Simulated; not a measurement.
Cu on the 1x1 (100) surface of fcc Cu, one in a 2x2 cell, energies for each (26.4 Å²). Energies are against an atom of fcc Cu, without zero-point or thermal terms; each row is named by its start.

All values below come from PBE (plane waves to 420 eV, PAW).

Slab: 17 atoms, 5.3 Å thick at the start under the adsorbate (thin: gaps and levels are the slab's own); k 6x6x1, smearing 0.1 eV, dipole-corrected; 8 atoms held, the rest relaxed; each run with such symmetry as its start has; no spin, no spin-orbit, no U, no dispersion correction.

A negative adsorption energy means that the adsorbate is more stable on the surface than in its reference. Heights count from the host atoms within 0.3 Å of the top one.

```tsv
starting site	E_ads (eV)	height (Å)	nearest host atom (Å)	bonded to	Δ work function (eV)	lateral drift (Å)
top Cu	1.54	1.95	Cu 2.23	Cu	-0.60	0.0
hollow Cu-Cu-Cu-Cu over Cu at depth 1.8 Å	0.59	1.58	Cu 2.42	4 Cu	-0.47	0.0
bridge Cu-Cu (span 2.6 Å)	1.15	1.86	Cu 2.33	2 Cu	-0.61	0.0
```
